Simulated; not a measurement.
Partial pair distribution functions of a relaxed model of amorphous Al30O33N8, broadened by 0.06 Å; density 2.86 g/cm³. These are PBE, scalar-relativistic without spin-orbit coupling (plane waves to 420 eV, PAW) values and carry that method's errors.

It comes from a melt-quench run on a machine-learned potential (CHGNet), relaxed afterwards by DFT. O and N atoms were pushed apart under 1.9 Å during the dynamics, to hinder bonds among them. The hot cell started wider than the set density and was brought back towards it in steps. It is the lowest in DFT energy of 2 quenches. It is a model cell: composition and starting density were chosen by hand, and all elements were melted together. No dispersion term was used. A short ab initio anneal came between quench and relaxation. Its density started from a set value of 2.86 and ended at 2.86 g/cm³. Cooling (nominally 150 K/ps over its main leg) ran many orders faster than in experiment, which tends to leave more defects and strain. Values belong to this one cell and scatter from quench to quench. The volume was held where the preparation left it, at a PBE pressure of 3.9 GPa. Stress components on the final sampling reach 7.7 GPa. Cycles of charging lowered its energy after that relaxation.

```json
[
 {"r (Å)": "1.50", "g Al-O": "0.01", "g Al-N": "0.00", "g Al-Al": "0.00", "g O-O": "0.00"},
 {"r (Å)": "1.60", "g Al-O": "0.47", "g Al-N": "0.03", "g Al-Al": "0.00", "g O-O": "0.00"},
 {"r (Å)": "1.70", "g Al-O": "4.73", "g Al-N": "1.51", "g Al-Al": "0.00", "g O-O": "0.00"},
 {"r (Å)": "1.80", "g Al-O": "9.06", "g Al-N": "8.10", "g Al-Al": "0.00", "g O-O": "0.00"},
 {"r (Å)": "1.90", "g Al-O": "4.51", "g Al-N": "9.59", "g Al-Al": "0.00", "g O-O": "0.00"},
 {"r (Å)": "2.00", "g Al-O": "0.98", "g Al-N": "3.54", "g Al-Al": "0.00", "g O-O": "0.00"},
 {"r (Å)": "2.10", "g Al-O": "0.22", "g Al-N": "0.60", "g Al-Al": "0.00", "g O-O": "0.00"},
 {"r (Å)": "2.20", "g Al-O": "0.04", "g Al-N": "0.31", "g Al-Al": "0.00", "g O-O": "0.01"},
 {"r (Å)": "2.30", "g Al-O": "0.00", "g Al-N": "0.02", "g Al-Al": "0.00", "g O-O": "0.19"},
 {"r (Å)": "2.40", "g Al-O": "0.00", "g Al-N": "0.00", "g Al-Al": "0.07", "g O-O": "0.69"},
 {"r (Å)": "2.50", "g Al-O": "0.02", "g Al-N": "0.00", "g Al-Al": "0.51", "g O-O": "0.95"},
 {"r (Å)": "2.60", "g Al-O": "0.12", "g Al-N": "0.00", "g Al-Al": "1.06", "g O-O": "1.59"},
 {"r (Å)": "2.70", "g Al-O": "0.11", "g Al-N": "0.02", "g Al-Al": "1.35", "g O-O": "2.83"},
 {"r (Å)": "2.80", "g Al-O": "0.09", "g Al-N": "0.21", "g Al-Al": "1.47", "g O-O": "2.67"},
 {"r (Å)": "2.90", "g Al-O": "0.21", "g Al-N": "0.14", "g Al-Al": "1.24", "g O-O": "2.85"},
 {"r (Å)": "3.00", "g Al-O": "0.29", "g Al-N": "0.20", "g Al-Al": "2.16", "g O-O": "2.61"},
 {"r (Å)": "3.10", "g Al-O": "0.56", "g Al-N": "0.27", "g Al-Al": "2.70", "g O-O": "1.79"},
 {"r (Å)": "3.20", "g Al-O": "0.66", "g Al-N": "0.38", "g Al-Al": "2.70", "g O-O": "1.34"},
 {"r (Å)": "3.30", "g Al-O": "0.87", "g Al-N": "0.78", "g Al-Al": "2.35", "g O-O": "0.62"},
 {"r (Å)": "3.40", "g Al-O": "1.06", "g Al-N": "0.85", "g Al-Al": "1.76", "g O-O": "0.52"},
 {"r (Å)": "3.50", "g Al-O": "1.07", "g Al-N": "0.96", "g Al-Al": "0.85", "g O-O": "0.51"},
 {"r (Å)": "3.60", "g Al-O": "1.26", "g Al-N": "1.38", "g Al-Al": "0.23", "g O-O": "0.32"},
 {"r (Å)": "3.70", "g Al-O": "1.20", "g Al-N": "0.89", "g Al-Al": "0.50", "g O-O": "0.56"},
 {"r (Å)": "3.80", "g Al-O": "1.28", "g Al-N": "1.05", "g Al-Al": "0.41", "g O-O": "0.62"},
 {"r (Å)": "3.90", "g Al-O": "1.46", "g Al-N": "1.10", "g Al-Al": "0.45", "g O-O": "0.50"},
 {"r (Å)": "4.00", "g Al-O": "1.58", "g Al-N": "1.16", "g Al-Al": "0.65", "g O-O": "0.46"},
 {"r (Å)": "4.10", "g Al-O": "1.60", "g Al-N": "1.59", "g Al-Al": "0.54", "g O-O": "0.54"},
 {"r (Å)": "4.20", "g Al-O": "1.46", "g Al-N": "2.09", "g Al-Al": "0.63", "g O-O": "0.73"},
 {"r (Å)": "4.30", "g Al-O": "1.50", "g Al-N": "1.92", "g Al-Al": "0.85", "g O-O": "0.67"},
 {"r (Å)": "4.40", "g Al-O": "1.39", "g Al-N": "1.41", "g Al-Al": "0.82", "g O-O": "0.62"},
 {"r (Å)": "4.50", "g Al-O": "1.36", "g Al-N": "1.06", "g Al-Al": "0.84", "g O-O": "0.65"},
 {"r (Å)": "4.60", "g Al-O": "1.39", "g Al-N": "1.32", "g Al-Al": "0.75", "g O-O": "0.91"},
 {"r (Å)": "4.70", "g Al-O": "0.98", "g Al-N": "1.27", "g Al-Al": "0.79", "g O-O": "1.28"}
]
```

Within 2.24 Å each Al has 3.23 O neighbours on average.
